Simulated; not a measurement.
Start of a relaxation of (Ti,Mo)Si2 alloy cell MoTi3Si8 (TiSi2 (C54) type start), prepared with a machine-learned potential:

```xyz
48
Lattice="9.6187 0.0017 0.0027 2.4074 8.1400 4.3099 2.4044 -8.1389 4.3094" Properties=species:S:1:pos:R:3 pbc="T T T"
Ti     7.2106     0.0346     0.0198
Ti     7.1967     4.0580     4.2904
Mo     2.3958    -0.0252    -0.0204
Ti     7.2105    -4.0405     4.2903
Ti     9.6414     0.0067     4.3045
Ti     2.4076     4.0819     4.3401
Mo     2.4270    -4.0753     4.3306
Mo     4.7984    -0.0461     4.3189
Ti     8.4130     1.9926     2.1661
Ti     5.9902    -2.0420     2.1317
Mo     3.5861     2.1101     2.1362
Ti     8.4270    -2.0580     6.4220
Ti    10.8310     2.0156     6.4821
Ti     1.2092    -2.0121     2.1786
Ti     3.6132    -2.0335     6.5174
Ti     6.0224     2.0570     6.4392
Si     9.6121    -5.3580     4.3374
Si     7.2163     6.8627     4.2710
Si     4.7974    -5.2829     4.2762
Si     7.2170    -1.2846     4.2802
Si     9.6278     2.7715     4.3144
Si     2.4090     6.8684     4.3347
Si     2.4151    -1.3293     4.3385
Si     4.7947     2.8169     4.3175
Si     9.6060     5.3309     4.3227
Si     7.1804     1.2460     4.3141
Si     4.8109     5.4018     4.3101
Si     7.1575    -6.9038     4.3267
Si     9.6494    -2.8246     4.2944
Si     2.4550     1.2402     4.2885
Si     2.4620    -6.8158     4.2923
Si     4.8023    -2.7278     4.3419
Si    10.8384    -0.7251     6.4589
Si     6.0137     3.3181     2.1364
Si     6.0181    -0.8166     6.4594
Si     8.4305     3.3270     6.4580
Si     8.4059    -0.7425     2.1515
Si     1.1968     3.2912     2.1858
Si     3.6028     3.3033     6.4767
Si     3.6016    -0.8172     2.1439
Si    10.8299    -3.2893     6.4696
Si     5.9366     0.7941     2.1764
Si     6.0101    -3.3431     6.4747
Si     8.3996     0.7747     6.4507
Si     8.4306    -3.3095     2.1648
Si     1.2544     0.7906     2.1398
Si     3.6431     0.7865     6.4831
Si     3.6016    -3.3204     2.1538
```

Level of theory: PBE (plane waves to 420 eV, PAW). No spin–orbit coupling; the runs are not spin-polarised. Its k-point mesh 4×4×4, Fermi–Dirac width 0.05 eV.

Held fixed: nothing of the cell; free forces relaxed under 0.03 eV/Å.

Question: What does it relax into, and how much energy is released?

Answer: The energy falls by 0.612 eV, and the end has space group P1.

```xyz
48
Lattice="9.5141 0.0005 0.0040 2.3807 8.2379 4.2817 2.3799 -8.2375 4.2815" Properties=species:S:1:pos:R:3 pbc="T T T"
Ti     7.1299    -0.0004     0.0190
Ti     7.1259     4.1012     4.2805
Mo     2.3819    -0.0021    -0.0149
Ti     7.1324    -4.1174     4.2802
Ti     9.5271    -0.0060     4.2708
Ti     2.3883     4.1286     4.2875
Mo     2.3986    -4.1271     4.2953
Mo     4.7491    -0.0004     4.2941
Ti     8.3310     2.0449     2.1442
Ti     5.9310    -2.0611     2.1401
Mo     3.5569     2.0966     2.1278
Ti     8.3193    -2.0633     6.4083
Ti    10.7117     2.0610     6.4300
Ti     1.2067    -2.0524     2.1517
Ti     3.5748    -2.0498     6.4409
Ti     5.9439     2.0668     6.4108
Si     9.5023    -5.4579     4.2934
Si     7.1391     6.9022     4.2762
Si     4.7617    -5.4450     4.2707
Si     7.1466    -1.3359     4.2728
Si     9.5201     2.7884     4.2844
Si     2.3728     6.8890     4.2931
Si     2.3802    -1.3283     4.2908
Si     4.7577     2.8052     4.2679
Si     9.5177     5.4437     4.2910
Si     7.1416     1.3412     4.2900
Si     4.7557     5.4481     4.2863
Si     7.1471    -6.9371     4.2913
Si     9.5089    -2.7840     4.2750
Si     2.3725     1.3143     4.2736
Si     2.3846    -6.8923     4.2749
Si     4.7646    -2.7752     4.2862
Si    10.7059    -0.7269     6.4320
Si     5.9617     3.4130     2.1284
Si     5.9468    -0.7837     6.4228
Si     8.3231     3.3940     6.4213
Si     8.3265    -0.7194     2.1451
Si     1.1882     3.3799     2.1599
Si     3.5707     3.3563     6.4297
Si     3.5652    -0.7965     2.1395
Si    10.6968    -3.3579     6.4265
Si     5.9484     0.7360     2.1607
Si     5.9421    -3.3925     6.4219
Si     8.3343     0.7523     6.4152
Si     8.3302    -3.4044     2.1437
Si     1.1888     0.7490     2.1258
Si     3.5643     0.7690     6.4260
Si     3.5733    -3.3463     2.1452
```
